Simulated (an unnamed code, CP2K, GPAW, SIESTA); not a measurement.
One structure in several programs: ScBi (Fm-3m, 2 atoms in the cell)

Self-consistent single point.

```xyz
2
Lattice="0.0000 3.0778 3.0778 3.0778 0.0000 3.0778 3.0778 3.0778 0.0000" Properties=species:S:1:pos:R:3 pbc="T T T"
Sc     3.0778     3.0778     3.0778
Bi     0.0000     0.0000     0.0000
```

Shared settings, as the unnamed code writes them: kpoints.mp_grid.grid = 8 8 8; scf.occupations.method = gaussian; scf.occupations.width = 0.2 eV. Potentials and cutoffs stand in the table.

```json
[
 {"code": "unnamed code", "model": "PBEsol, PAW files made with PBE", "pressure (GPa)": "-5.50", "cutoff": "420 eV"},
 {"code": "CP2K", "model": "PBEsol, GPW, DZVP-MOLOPT-SR-GTH basis, GTH-PBE potentials (GTH_POTENTIALS)", "pressure (GPa)": "-4.32", "cutoff": "grid 600 Ry"},
 {"code": "GPAW", "model": "PBEsol, GPAW PAW datasets PBEsol (made by gpaw-setup)", "pressure (GPa)": "-5.55", "cutoff": "800 eV"},
 {"code": "SIESTA", "model": "GGA PBEsol, numerical atomic orbitals DZP, PseudoDojo PBEsol standard norm-conserving potentials (rewritten from UPF to PSML)", "pressure (GPa)": "-5.96", "cutoff": "grid 400 Ry"}
]
```

On the unnamed code's run: spin-orbit coupling is off.

The spread over the programs that give each value: pressure within 1.64 GPa.

CP2K and SIESTA use small atom-centred bases, whose incompleteness enters pressures, forces and empty levels differently from a plane-wave cutoff. The unnamed code's pressure is given at a fixed set of plane waves, as the other plane-wave codes print theirs. CP2K's potential for Bi also keeps the 5d shell in the core (16 valence electrons in the cell), while the other three programs treat it as valence (26 electrons). In the pressure, CP2K (by 1.20) lies more than 1 GPa from the median of the plane-wave programs; these runs don't separate the effect of the basis from that of the potential.

The starting cell comes from a database of computed structures (which also holds hypothetical and non-ambient phases and stackings), without a prior relaxation at this level. Its lattice was rescaled by a random factor within 2.5 % of one.

Left out of this page: ABINIT (with a known weakness of the program); Elk (not drawn, or without a comparable value).

Keys are those of the unnamed code.
